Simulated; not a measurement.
Starting geometry of a relaxation of a model of amorphous Si28O28C14, as a machine-learned potential (CHGNet) left it. It is a model cell: composition and starting density were chosen by hand, and all elements were melted together.

```yaml
crystal:
  lattice:
    - [10.28280, 0.00000, 0.00000]
    - [0.00000, 10.28280, 0.00000]
    - [0.00000, 0.00000, 10.28280]
  atoms:
    - { symbol: Si, position: [0.90142, 0.97257, 0.17744] }
    - { symbol: Si, position: [0.42661, 0.20907, 0.62030] }
    - { symbol: Si, position: [0.22237, 0.22078, 0.06497] }
    - { symbol: Si, position: [0.48683, 0.85694, 0.51265] }
    - { symbol: Si, position: [0.77544, 0.93178, 0.58348] }
    - { symbol: Si, position: [0.71366, 0.09041, 0.73487] }
    - { symbol: Si, position: [0.08642, 0.48488, 0.32459] }
    - { symbol: Si, position: [0.32162, 0.06655, 0.39182] }
    - { symbol: Si, position: [0.63805, 0.30081, 0.11677] }
    - { symbol: Si, position: [0.32446, 0.46672, 0.77283] }
    - { symbol: Si, position: [0.21245, 0.79842, 0.10980] }
    - { symbol: Si, position: [0.96643, 0.86645, 0.97219] }
    - { symbol: Si, position: [0.94760, 0.23629, 0.64723] }
    - { symbol: Si, position: [0.35524, 0.38105, 0.97756] }
    - { symbol: Si, position: [0.83997, 0.69437, 0.75297] }
    - { symbol: Si, position: [0.57578, 0.44254, 0.42988] }
    - { symbol: Si, position: [0.05863, 0.52344, 0.63049] }
    - { symbol: Si, position: [0.12711, 0.09881, 0.84437] }
    - { symbol: Si, position: [0.62304, 0.13329, 0.46836] }
    - { symbol: Si, position: [0.03818, 0.17066, 0.36397] }
    - { symbol: Si, position: [0.55103, 0.12561, 0.98325] }
    - { symbol: Si, position: [0.35739, 0.04211, 0.08587] }
    - { symbol: Si, position: [0.80019, 0.46012, 0.26475] }
    - { symbol: Si, position: [0.33590, 0.50596, 0.17347] }
    - { symbol: Si, position: [0.43552, 0.76613, 0.80492] }
    - { symbol: Si, position: [0.54270, 0.64531, 0.31814] }
    - { symbol: Si, position: [0.71529, 0.88802, 0.29847] }
    - { symbol: Si, position: [0.60605, 0.50297, 0.76340] }
    - { symbol: O, position: [0.59808, 0.17056, 0.63886] }
    - { symbol: O, position: [0.77328, 0.39141, 0.12348] }
    - { symbol: O, position: [0.45662, 0.72955, 0.42339] }
    - { symbol: O, position: [0.61823, 0.37813, 0.86931] }
    - { symbol: O, position: [0.45204, 0.61417, 0.18947] }
    - { symbol: O, position: [0.76347, 0.78586, 0.64980] }
    - { symbol: O, position: [0.94298, 0.52673, 0.26568] }
    - { symbol: O, position: [0.62897, 0.05087, 0.86192] }
    - { symbol: O, position: [0.87559, 0.86576, 0.29946] }
    - { symbol: O, position: [0.47789, 0.59955, 0.81237] }
    - { symbol: O, position: [0.82636, 0.20276, 0.74939] }
    - { symbol: O, position: [0.97475, 0.39350, 0.66129] }
    - { symbol: O, position: [0.36879, 0.01915, 0.24682] }
    - { symbol: O, position: [0.49707, 0.81133, 0.66367] }
    - { symbol: O, position: [0.74536, 0.57073, 0.78363] }
    - { symbol: O, position: [0.02060, 0.98031, 0.87468] }
    - { symbol: O, position: [0.19289, 0.53435, 0.71474] }
    - { symbol: O, position: [0.08987, 0.77013, 0.01060] }
    - { symbol: O, position: [0.19715, 0.56503, 0.23904] }
    - { symbol: O, position: [0.86761, 0.77106, 0.88861] }
    - { symbol: O, position: [0.97303, 0.64707, 0.68209] }
    - { symbol: O, position: [0.99112, 0.09141, 0.23151] }
    - { symbol: O, position: [0.31830, 0.89197, 0.03067] }
    - { symbol: O, position: [0.65682, 0.74223, 0.26539] }
    - { symbol: O, position: [0.07741, 0.16340, 0.70487] }
    - { symbol: O, position: [0.16729, 0.08577, 0.41935] }
    - { symbol: O, position: [0.08963, 0.53888, 0.47599] }
    - { symbol: O, position: [0.36138, 0.95276, 0.49795] }
    - { symbol: C, position: [0.12171, 0.31367, 0.30492] }
    - { symbol: C, position: [0.44884, 0.19615, 0.43309] }
    - { symbol: C, position: [0.72283, 0.01369, 0.16847] }
    - { symbol: C, position: [0.67236, 0.12234, 0.12026] }
    - { symbol: C, position: [0.64216, 0.94801, 0.45897] }
    - { symbol: C, position: [0.73881, 0.36666, 0.40248] }
    - { symbol: C, position: [0.35610, 0.35978, 0.27372] }
    - { symbol: C, position: [0.77431, 0.23728, 0.43695] }
    - { symbol: C, position: [0.53740, 0.45401, 0.60761] }
    - { symbol: C, position: [0.54059, 0.32101, 0.96247] }
    - { symbol: C, position: [0.44992, 0.32285, 0.36473] }
    - { symbol: C, position: [0.42501, 0.38804, 0.64657] }
    - { symbol: C, position: [0.90017, 0.19421, 0.47883] }
    - { symbol: C, position: [0.23891, 0.28475, 0.24140] }
```

All values below come from PBE, scalar-relativistic without spin-orbit coupling (plane waves to 420 eV, PAW). Sampling: the zone centre alone; Fermi-Dirac width 0.02 eV; no spin polarisation. The cell may change its volume, not its shape.

Bonds are counted up to Si-Si 2.60 Å, Si-O 2.04 Å, Si-C 2.19 Å, O-O 1.58 Å, O-C 1.70 Å, C-C 1.78 Å. Two cations that share two anions don't count as bonded, nor two that share one unless they lie closer than Si-Si 2.38 Å, Si-C 2.00 Å, C-C 1.63 Å.

**Question.** What does the relaxation do?

**Answer.** The energy falls by 90 meV/atom in 29 steps, and the largest force component goes from 2.58 to 0.014 eV/Å. The run converged. The volume changes by -4.9 %, to 1034.4 Å³ (the energy change holds a step of up to some meV/atom where a fresh plane-wave basis is taken at the new cell). Stress components of up to 1.5 GPa stay. Mean coordination at one set of cut-offs (metal atoms count anions alone where O, N, F or Cl are present): Si 3.64 to 3.89, O 2.04 to 2.07, C 3.21 to 3.36. A later run seeded with moments kept them and lay lower, so this end isn't the lowest state found.

**Question.** How do the atoms move (Å, apart from the cell's own change and a common shift)?

**Answer.** 
```
atom     dx     dy     dz
----  -----  -----  -----
Si11   0.47  -0.31  -1.33
O34    1.04   0.43  -0.28
Si23   0.92  -0.64   0.11
Si25  -0.79  -0.23  -0.58
O43   -0.30   0.67  -0.40
O31    0.47  -0.38   0.52
O45   -0.07  -0.58   0.31
O35   -0.14   0.22   0.60
C69   -0.12  -0.63   0.14
O51   -0.06   0.30  -0.48
C62    0.12  -0.45  -0.31
O55    0.32   0.30   0.35
C57   -0.50   0.17   0.17
O30    0.55   0.08   0.00
O49    0.08  -0.19   0.52
Si9    0.46   0.15   0.09
O29   -0.33  -0.36  -0.02
O38   -0.35  -0.05  -0.34
Si7   -0.01   0.30   0.38
O40   -0.20   0.04  -0.44
O56    0.05  -0.39  -0.27
Si5    0.25   0.38  -0.09
C70   -0.44   0.12   0.02
Si2   -0.40  -0.18  -0.06
O32    0.05   0.44   0.04
Si16   0.11  -0.35  -0.24
O41   -0.22  -0.30  -0.22
C64   -0.13  -0.39  -0.03
O33   -0.18   0.12   0.34
Si18   0.21   0.34  -0.01
O48   -0.04   0.40  -0.04
O39   -0.29   0.25  -0.04
C66    0.19   0.27   0.19
O42   -0.15   0.22   0.27
O44    0.28   0.25   0.06
O53   -0.15   0.29   0.13
Si15   0.14   0.31  -0.06
C63   -0.33  -0.04   0.10
Si14   0.17   0.08   0.26
Si8    0.00  -0.27  -0.14
Si10   0.15  -0.23   0.13
C65    0.07  -0.27  -0.11
Si19  -0.21  -0.21  -0.03
C59    0.01   0.18   0.23
C58   -0.15  -0.20  -0.13
C67   -0.19  -0.15  -0.12
O47   -0.17   0.18   0.11
Si24  -0.16   0.11   0.17
Si21  -0.02   0.23   0.11
Si12   0.15   0.21  -0.01
Si28  -0.04   0.19  -0.16
Si26   0.11  -0.17   0.14
Si4    0.15  -0.12   0.15
Si17   0.01  -0.08   0.21
C60   -0.06   0.18   0.12
Si13  -0.21   0.03  -0.02
Si3   -0.16   0.13   0.03
Si20  -0.02  -0.18   0.10
Si22  -0.10   0.11  -0.13
Si6   -0.17   0.09   0.01
O36   -0.03   0.14   0.13
C68    0.05  -0.17  -0.04
C61    0.07  -0.14   0.09
O50    0.15  -0.01  -0.08
O46    0.08   0.04  -0.14
O54    0.00  -0.15   0.05
O52    0.01  -0.09   0.01
Si1   -0.02   0.06  -0.02
Si27  -0.03  -0.05   0.02
O37    0.02  -0.02  -0.05
```
